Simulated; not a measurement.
A structure of cubic LaAlO3 (0 0 1) on cubic SrTiO3 (0 0 1) (film strained to the substrate, faces as cut) off equilibrium:

```yaml
crystal:
  lattice:
    - [3.93679, 0.00000, 0.06379]
    - [0.00000, 3.93679, -0.13634]
    - [-0.55889, -0.90290, 25.38659]
  atoms:
    - { symbol: Sr, position: [0.08822, 0.95838, 0.11829] }
    - { symbol: Ti, position: [0.58409, 0.42475, 0.03743] }
    - { symbol: O, position: [0.08309, 0.41805, 0.03362] }
    - { symbol: O, position: [0.58242, 0.91873, 0.03361] }
    - { symbol: O, position: [0.58590, 0.45369, 0.11295] }
    - { symbol: Sr, position: [0.09881, 0.03447, 0.27523] }
    - { symbol: Ti, position: [0.59366, 0.49427, 0.19598] }
    - { symbol: O, position: [0.08881, 0.48664, 0.19162] }
    - { symbol: O, position: [0.58903, 0.98808, 0.19167] }
    - { symbol: O, position: [0.58978, 0.52478, 0.27042] }
    - { symbol: Sr, position: [0.12101, 0.12404, 0.43276] }
    - { symbol: Ti, position: [0.60667, 0.57858, 0.35317] }
    - { symbol: O, position: [0.09112, 0.55874, 0.34854] }
    - { symbol: O, position: [0.59110, 0.06215, 0.34944] }
    - { symbol: O, position: [0.58877, 0.60431, 0.42782] }
    - { symbol: Ti, position: [0.64001, 0.65811, 0.50919] }
    - { symbol: O, position: [0.08654, 0.65349, 0.49714] }
    - { symbol: O, position: [0.58453, 0.16141, 0.51550] }
    - { symbol: La, position: [0.06993, 0.71900, 0.65912] }
    - { symbol: Al, position: [0.56371, 0.19695, 0.59181] }
    - { symbol: O, position: [0.07572, 0.20078, 0.60055] }
    - { symbol: O, position: [0.58382, 0.69707, 0.58621] }
    - { symbol: O, position: [0.57753, 0.25330, 0.66525] }
    - { symbol: La, position: [0.08348, 0.81198, 0.80676] }
    - { symbol: Al, position: [0.57719, 0.27916, 0.73777] }
    - { symbol: O, position: [0.07669, 0.28657, 0.74125] }
    - { symbol: O, position: [0.57698, 0.78450, 0.73925] }
    - { symbol: O, position: [0.57540, 0.32205, 0.81246] }
    - { symbol: La, position: [0.08237, 0.89445, 0.95503] }
    - { symbol: Al, position: [0.57980, 0.35533, 0.88435] }
    - { symbol: O, position: [0.07838, 0.35807, 0.88779] }
    - { symbol: O, position: [0.57734, 0.85562, 0.88753] }
    - { symbol: O, position: [0.58029, 0.38251, 0.95924] }
```

Calculation: PBE (plane waves to 420 eV, PAW). Spin–orbit coupling is left out; the runs are not spin-polarised. Its k-point mesh 6×6×1, Fermi–Dirac width 0.05 eV.

**Question.** What forces act on the atoms (eV/Å, in the order given), and what is the pressure?

**Answer.** 
```json
[
 {"atom": "Sr1", "Fx": "0.007", "Fy": "0.006", "Fz": "-0.128"},
 {"atom": "Ti2", "Fx": "0.014", "Fy": "0.039", "Fz": "0.077"},
 {"atom": "O3", "Fx": "-0.007", "Fy": "-0.013", "Fz": "-0.026"},
 {"atom": "O4", "Fx": "0.000", "Fy": "-0.030", "Fz": "-0.027"},
 {"atom": "O5", "Fx": "-0.001", "Fy": "0.010", "Fz": "0.090"},
 {"atom": "Sr6", "Fx": "-0.007", "Fy": "0.007", "Fz": "-0.178"},
 {"atom": "Ti7", "Fx": "0.031", "Fy": "0.040", "Fz": "-0.251"},
 {"atom": "O8", "Fx": "-0.041", "Fy": "0.013", "Fz": "0.105"},
 {"atom": "O9", "Fx": "-0.012", "Fy": "-0.015", "Fz": "0.112"},
 {"atom": "O10", "Fx": "0.004", "Fy": "0.030", "Fz": "0.154"},
 {"atom": "Sr11", "Fx": "-0.040", "Fy": "-0.023", "Fz": "-0.055"},
 {"atom": "Ti12", "Fx": "0.082", "Fy": "0.069", "Fz": "-0.089"},
 {"atom": "O13", "Fx": "-0.076", "Fy": "0.029", "Fz": "0.032"},
 {"atom": "O14", "Fx": "-0.014", "Fy": "-0.039", "Fz": "0.082"},
 {"atom": "O15", "Fx": "0.040", "Fy": "0.033", "Fz": "0.071"},
 {"atom": "Ti16", "Fx": "0.049", "Fy": "-0.024", "Fz": "-0.116"},
 {"atom": "O17", "Fx": "-0.119", "Fy": "0.027", "Fz": "0.094"},
 {"atom": "O18", "Fx": "0.050", "Fy": "-0.015", "Fz": "-0.156"},
 {"atom": "La19", "Fx": "0.034", "Fy": "0.027", "Fz": "-0.067"},
 {"atom": "Al20", "Fx": "0.034", "Fy": "0.036", "Fz": "0.180"},
 {"atom": "O21", "Fx": "0.018", "Fy": "-0.028", "Fz": "-0.077"},
 {"atom": "O22", "Fx": "-0.040", "Fy": "-0.032", "Fz": "-0.055"},
 {"atom": "O23", "Fx": "-0.025", "Fy": "-0.013", "Fz": "-0.072"},
 {"atom": "La24", "Fx": "-0.030", "Fy": "0.006", "Fz": "0.236"},
 {"atom": "Al25", "Fx": "-0.009", "Fy": "0.015", "Fz": "0.114"},
 {"atom": "O26", "Fx": "0.003", "Fy": "-0.011", "Fz": "-0.098"},
 {"atom": "O27", "Fx": "0.013", "Fy": "-0.046", "Fz": "-0.068"},
 {"atom": "O28", "Fx": "0.023", "Fy": "-0.048", "Fz": "-0.207"},
 {"atom": "La29", "Fx": "-0.008", "Fy": "-0.028", "Fz": "0.353"},
 {"atom": "Al30", "Fx": "-0.009", "Fy": "-0.014", "Fz": "0.219"},
 {"atom": "O31", "Fx": "0.013", "Fy": "-0.013", "Fz": "-0.124"},
 {"atom": "O32", "Fx": "0.015", "Fy": "-0.015", "Fz": "-0.120"},
 {"atom": "O33", "Fx": "0.008", "Fy": "0.019", "Fz": "-0.007"}
]
```

Pressure: -2.93 GPa.
